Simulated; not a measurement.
Defect: interstitial Cu in beta Si3N4, charge state +1. All values below come from PBE, PAW (plane waves to 420 eV).

84-site cell at the relaxed PBE lattice, the Γ point alone, smearing 0.01 eV, spin-restricted, no finite-size correction. Static, classical nuclei. The charge state is imposed; whether it is stable for some Fermi level was not computed. Sites that were not tried may lie lower.

Barriers: single points on a 2×2×2 k-point mesh shifted by half a step along c at the bands' geometries.

Relaxed starting cell (atoms counted from 1):

```
CELL_PARAMETERS angstrom
     15.32742     0.00000     0.00000
     -3.83185     6.63697     0.00000
      0.00000     0.00000     8.77980
ATOMIC_POSITIONS crystal
  Si 0.20273 0.17730 0.25210
  Si 0.20256 0.17562 0.58284
  Si 0.20276 0.17734 0.91353
  Si 0.70203 0.17494 0.24929
  Si 0.70220 0.17551 0.58284
  Si 0.70205 0.17497 0.91639
  Si 0.11787 0.40927 0.08286
  Si 0.11470 0.40610 0.41742
  Si 0.11467 0.40610 0.74820
  Si 0.61354 0.40275 0.08284
  Si 0.61431 0.40451 0.41627
  Si 0.61432 0.40450 0.74943
  Si 0.41164 0.22894 0.24965
  Si 0.41171 0.22931 0.58284
  Si 0.41164 0.22893 0.91601
  Si 0.91089 0.22925 0.25160
  Si 0.91125 0.22948 0.58287
  Si 0.91088 0.22934 0.91415
  Si 0.29829 0.82412 0.08286
  Si 0.29727 0.82328 0.41645
  Si 0.29726 0.82328 0.74924
  Si 0.79387 0.82597 0.08284
  Si 0.79558 0.82269 0.41721
  Si 0.79557 0.82272 0.74848
  Si 0.08688 0.76439 0.08281
  Si 0.08827 0.76829 0.41733
  Si 0.08828 0.76828 0.74821
  Si 0.58681 0.76836 0.08286
  Si 0.58740 0.76930 0.41628
  Si 0.58740 0.76930 0.74943
  Si 0.38474 0.59352 0.24965
  Si 0.38488 0.59403 0.58285
  Si 0.38474 0.59353 0.91605
  Si 0.88568 0.59497 0.25177
  Si 0.88489 0.59444 0.58280
  Si 0.88567 0.59502 0.91394
  N  0.33242 0.33171 0.24815
  N  0.33282 0.33289 0.58284
  N  0.33243 0.33172 0.91743
  N  0.83326 0.33519 0.24667
  N  0.83292 0.33385 0.58287
  N  0.83325 0.33524 0.91898
  N  0.16717 0.66734 0.08270
  N  0.16681 0.66588 0.41667
  N  0.16680 0.66584 0.74868
  N  0.66548 0.66358 0.08281
  N  0.66582 0.66493 0.41618
  N  0.66583 0.66497 0.74943
  N  0.14959 0.33181 0.25076
  N  0.14790 0.32769 0.58287
  N  0.14957 0.33177 0.91499
  N  0.64941 0.33043 0.24911
  N  0.64841 0.32887 0.58283
  N  0.64943 0.33046 0.91657
  N  0.48297 0.29566 0.08284
  N  0.48327 0.29659 0.41592
  N  0.48328 0.29659 0.74977
  N  0.98384 0.27954 0.08286
  N  0.98337 0.29731 0.41635
  N  0.98336 0.29735 0.74945
  N  0.33313 0.96658 0.24928
  N  0.33422 0.96681 0.58283
  N  0.33310 0.96658 0.91642
  N  0.83201 0.96753 0.25080
  N  0.83381 0.96720 0.58288
  N  0.83201 0.96758 0.91504
  N  0.35063 0.66901 0.08286
  N  0.35096 0.66975 0.41599
  N  0.35092 0.66973 0.74972
  N  0.86246 0.69492 0.08289
  N  0.85169 0.67250 0.41607
  N  0.85170 0.67258 0.74958
  N  0.15421 0.03170 0.08289
  N  0.16426 0.03114 0.41619
  N  0.16426 0.03111 0.74952
  N  0.66530 0.03111 0.08285
  N  0.66539 0.03227 0.41593
  N  0.66540 0.03225 0.74978
  N  0.01621 0.69518 0.25026
  N  0.01586 0.70052 0.58281
  N  0.01620 0.69534 0.91533
  N  0.51560 0.70068 0.24955
  N  0.51585 0.70195 0.58286
  N  0.51559 0.70069 0.91615
  Cu 0.99960 0.99904 0.08225
```
Cell charge +1.

End state 1 differs by these moves (Å; atoms that move under 0.08 Å are left out):

```
atom  element     Δx     Δy     Δz
----  -------  -----  -----  -----
51          N  -0.09  -0.19   0.01
58          N  -0.10   0.16   0.01
66          N   0.21  -0.01   0.01
70          N  -0.09  -0.19   0.01
73          N   0.21   0.00   0.01
81          N  -0.11   0.16   0.01
85         Cu   0.00   0.00  -1.46
```

### Question
What is the computed forward and backward barriers to end state 1 (PBE, PAW)?

### Answer
forward 0.13 eV, backward 0.13 eV; at the saddle point atom 85 has neighbours N at 2.43, 2 N at 2.44, N at 2.46, N at 2.49, N at 2.50; 2 Si at 2.81, 2 Si at 2.82, Si at 2.84, Si at 2.85 Å. The saddle point's order was not checked, and it lies on a symmetry element of the cell, where a band can be held.
